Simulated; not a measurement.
The reference is ZrC in the rock salt structure (space group Fm-3m, No. 225; a = 4.669 Å). Axes: x, y, z lie along the cube axes.

Method: Kohn–Sham DFT with the PBEsol functional, run with PAW and 420 eV plane waves, no SOC.

Free-standing slabs (2 atom(s) a layer) normal to the z axis with 15 Å of vacuum; in-plane cell held at bulk.

One change was made to it. Results:

The shortest interatomic distance drops by 0.104 Å, from 2.334 Å to 2.230 Å; the band gap stays zero.

Question: Which change produced these results?
A) 4 layers
B) 3 layers
C) 1 layer
D) 2 layers
E) 7 layers

Answer: E, 7 layers. For comparison, the shortest interatomic distance in the other runs: 4 layers gives 2.239 Å; 2 layers gives 2.196 Å; 1 layer gives 2.334 Å; 3 layers gives 2.247 Å.

No phonon test of stability was made. All final runs are without spin polarisation. Bulk ZrC is a metal, so its zero gap is a property of the material.
